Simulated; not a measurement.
The reference is Be in the hcp (Mg type) structure (space group P6_3/mmc, No. 194; a = 2.255 Å, c = 3.558 Å; relaxed with 0.1 eV smearing).

Structures relaxed with PBEsol, spin-orbit coupling left out.

Base:

Simulated powder pattern, Mo Kα, λ = 0.71073 Å (kinematic, ideal powder, no thermal factors, no anomalous dispersion; the 8 strongest lines at most, above 2 %, up to 2θ = 40°):

```tsv
2θ (°)	I/Imax (%)	hkl
20.97	25	(100)
23.05	25	(002)
23.96	100	(101)
31.35	16	(102)
36.74	19	(110)
```

One thing is altered: an isotropic linear strain of +1.00 %, atoms relaxed at fixed cell.

Question: Where do the lines fall after the change?

Answer: 
Simulated powder pattern, Mo Kα, λ = 0.71073 Å (kinematic, ideal powder, no thermal factors, no anomalous dispersion; the 8 strongest lines at most, above 2 %, up to 2θ = 40°):

```tsv
2θ (°)	d (Å)	I/Imax (%)	hkl
20.76	1.973	25	(100)
22.81	1.797	25	(002)
23.72	1.729	100	(101)
31.03	1.328	16	(102)
36.36	1.139	19	(110)
```

The indices refer to the base's conventional cell; one index is shown for lines that coincide.

No phonon test of stability was made.
